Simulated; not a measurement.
Consider BaLiF3 in the cubic perovskite structure (space group Pm-3m, No. 221; a = 3.9585 Å; a cell from a computed database, its experimental status unchecked).

The values are results of PBEsol/PAW, spin-orbit coupling left out, not measurements.

One change was made to it. Results:

```json
[
 {"quantity": "band gap", "base": "6.62 eV", "after": "1.74 eV"},
 {"quantity": "volume per atom", "base": "12.41 Å³", "after": "8.50 Å³"}
]
```

Problem. Which change produced these results?
A. F → Br
B. F → O
C. Ba → Be

Solution. C, Ba → Be. For comparison, the band gap in the other runs: F → Br gives 3.35 eV; F → O gives zero.

The magnetic state is the one reached from the starting moments; the real material's order can differ, and small cells can't hold many antiferromagnetic ones. Whether these cells are dynamically stable was not tested. As relaxed here, LiBeF3 and BaLiBr3 are hypothetical phases, not in the database extracts checked. For BaLiO3 in this form, whether it has been made was not checked. Many cubic perovskites are stable only at high temperature; tilts and polar distortions were not tested.
